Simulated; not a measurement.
A 144-atom cell of Sb on the Si site in 6H silicon carbide, charge +1, off equilibrium (a step of a relaxation). The numbers are results of PBE, PAW (plane waves to 420 eV), not measurements. Γ-point k-points, no spin polarisation. The relaxation began from host sites, with small random moves. Other starts of this defect can end lower.

```
144
Lattice="9.285 0.000 0.000 0.000 10.721 0.000 0.000 0.000 15.186" Properties=species:S:1:pos:R:3 pbc="T T T"
Sb    -0.059     0.010     7.599
Si     0.001    -0.013    15.187
Si    -0.003     1.785     2.538
Si     0.001     1.797    12.651
Si    -0.004     3.578     5.053
Si    -0.005     3.587    10.123
Si     1.498     0.868     5.034
Si     1.558     0.919    10.069
Si     1.557     2.720     7.544
Si     1.547     2.668    15.189
Si     1.550     4.458     2.523
Si     1.545     4.471    12.644
C     -0.005    -0.016     1.907
C      0.046     0.047     9.508
C      0.059     1.794     4.427
C     -0.009     1.784    14.555
C      0.046     3.613     6.950
C     -0.003     3.580    12.016
C      1.564     0.927     6.910
C      1.544     0.892    12.028
C      1.554     2.676     1.901
C      1.557     2.685     9.556
C      1.551     4.458     4.438
C      1.542     4.466    14.558
Si     0.003     5.357     7.594
Si    -0.006     5.351    15.181
Si     0.005     7.136     2.525
Si     0.002     7.154    12.646
Si    -0.045     8.931     5.020
Si     0.039     8.912    10.159
Si     1.548     6.261     5.056
Si     1.540     6.263    10.129
Si     1.493     8.023     7.580
Si     1.550     8.029    15.190
Si     1.540     9.826     2.531
Si     1.548     9.820    12.653
C      0.001     5.356     1.912
C      0.004     5.378     9.498
C     -0.007     7.139     4.425
C      0.005     7.139    14.553
C      0.003     8.979     6.916
C      0.004     8.939    12.016
C      1.542     6.255     6.951
C      1.542     6.263    12.030
C      1.546     8.030     1.895
C      1.507     8.078     9.532
C      1.558     9.808     4.488
C      1.555     9.829    14.556
Si     3.127     0.054     7.602
Si     3.095    -0.013    15.184
Si     3.095     1.788     2.537
Si     3.089     1.790    12.645
Si     3.088     3.571     5.053
Si     3.102     3.583    10.129
Si     4.647     0.899     5.057
Si     4.635     0.895    10.123
Si     4.634     2.689     7.590
Si     4.650     2.680    15.187
Si     4.650     4.457     2.529
Si     4.634     4.465    12.650
C      3.095    -0.010     1.913
C      3.082     0.066     9.512
C      3.094     1.778     4.422
C      3.098     1.777    14.548
C      3.101     3.569     6.956
C      3.090     3.578    12.016
C      4.636     0.901     6.956
C      4.635     0.896    12.020
C      4.639     2.668     1.912
C      4.644     2.687     9.489
C      4.637     4.458     4.425
C      4.649     4.468    14.557
Si     3.099     5.361     7.599
Si     3.092     5.348    15.184
Si     3.096     7.143     2.522
Si     3.096     7.158    12.650
Si     3.104     8.935     5.057
Si     3.103     8.937    10.125
Si     4.636     6.259     5.056
Si     4.636     6.259    10.130
Si     4.641     8.053     7.587
Si     4.645     8.042    15.178
Si     4.642     9.830     2.530
Si     4.647     9.822    12.653
C      3.103     5.354     1.904
C      3.095     5.367     9.489
C      3.086     7.143     4.429
C      3.099     7.139    14.547
C      3.104     8.995     6.948
C      3.089     8.945    12.026
C      4.650     6.253     6.962
C      4.647     6.252    12.026
C      4.646     8.025     1.910
C      4.645     8.048     9.489
C      4.634     9.826     4.429
C      4.638     9.826    14.544
Si     6.244     0.016     7.568
Si     6.187     0.001    15.178
Si     6.188     1.789     2.531
Si     6.194     1.786    12.660
Si     6.193     3.564     5.059
Si     6.187     3.572    10.125
Si     7.700     0.931     5.033
Si     7.705     0.945    10.102
Si     7.796     2.695     7.588
Si     7.734     2.668    15.185
Si     7.730     4.457     2.534
Si     7.745     4.464    12.655
C      6.198    -0.010     1.900
C      6.222     0.058     9.483
C      6.198     1.778     4.431
C      6.189     1.793    14.546
C      6.183     3.576     6.953
C      6.185     3.580    12.016
C      7.699     0.864     6.925
C      7.730     0.903    12.025
C      7.733     2.665     1.899
C      7.769     2.641     9.513
C      7.736     4.454     4.434
C      7.734     4.466    14.543
Si     6.194     5.358     7.588
Si     6.183     5.354    15.180
Si     6.184     7.146     2.526
Si     6.191     7.158    12.652
Si     6.181     8.932     5.059
Si     6.182     8.938    10.123
Si     7.733     6.252     5.051
Si     7.740     6.260    10.116
Si     7.699     8.037     7.637
Si     7.732     8.041    15.179
Si     7.744     9.823     2.525
Si     7.739     9.838    12.653
C      6.196     5.345     1.902
C      6.182     5.371     9.493
C      6.193     7.150     4.426
C      6.190     7.146    14.543
C      6.235     8.957     6.992
C      6.189     8.940    12.015
C      7.738     6.248     6.953
C      7.736     6.264    12.017
C      7.741     8.024     1.900
C      7.790     8.026     9.512
C      7.746     9.764     4.433
C      7.737     9.829    14.543
```

### Question
Which atoms (counted from 1) feel the largest forces, and how much energy is released by the end of this relaxation?

### Answer

| atom | Fx | Fy | Fz | size (eV/Å) |
|---|---|---|---|---|
| C41 | -0.65 | -5.98 | -1.21 | 6.13 |
| C115 | -3.18 | 4.06 | -2.07 | 5.56 |
| C14 | -1.28 | -0.79 | 4.29 | 4.55 |
| Sb1 | 3.08 | 0.68 | 0.09 | 3.16 |
| Si97 | -2.74 | -0.20 | 0.79 | 2.85 |
| C19 | 2.02 | 1.53 | -0.34 | 2.56 |
Relaxation lowers the energy by 2.95 eV.
